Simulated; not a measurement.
Defect calculation: In on the Mg site in rock-salt MgO

Computed with PBE, PAW (plane waves to 420 eV). A supercell of 64 sites (2×2×2 repeats of a cell of 8 atoms) was used; the energies come from a 2×2×2 shifted sampling of its zone. Site at the start: the Mg site. Charged cells carry a point-charge image correction with potential alignment at far atoms. Dielectric constants: PBE linear response of the host. Host gap at this level: 4.46 eV. A cell of this size leaves errors of a few tenths of an eV. Levels are measured in PBE's own, too narrow, gap. Spin–orbit coupling is left out, which matters little here. Each state is the lowest found from its start.

Formation energies E_f are given with the Fermi level at the valence-band maximum. Chemical conditions: O-rich (Δμ(Mg) = -5.37 eV, Δμ(In) = -3.89 eV, bounded by bixbyite In2O3; only phases computed here count, gases as isolated molecules at 0 K). Reference phases: In: tetragonal indium, Mg: hcp Mg.

Charges with a result: +1, 0, −1. Others weren't obtained, and one of them could lie lower, also by skipping a charge.

```csv
charge,moment (μB),point group,largest move off a lattice site (Å),image correction with alignment (eV),"E_f, O-rich (eV)"
+1,not spin-polarised,Oh,0.06,0.48,0.03
0†,1.0,–,0.13,0.00,4.32
−1†,not spin-polarised,–,0.21,-0.15,–
```

† Not settled in this cell, so no level is given: charge 0: carriers not clearly localised; charge −1: carriers not clearly localised.

Point groups are those of the whole cell at tolerances of 0.03 and 0.1 Å ("near" where only the looser one holds); none is given for unsettled states.

All states together cost very roughly 26 core-minutes.
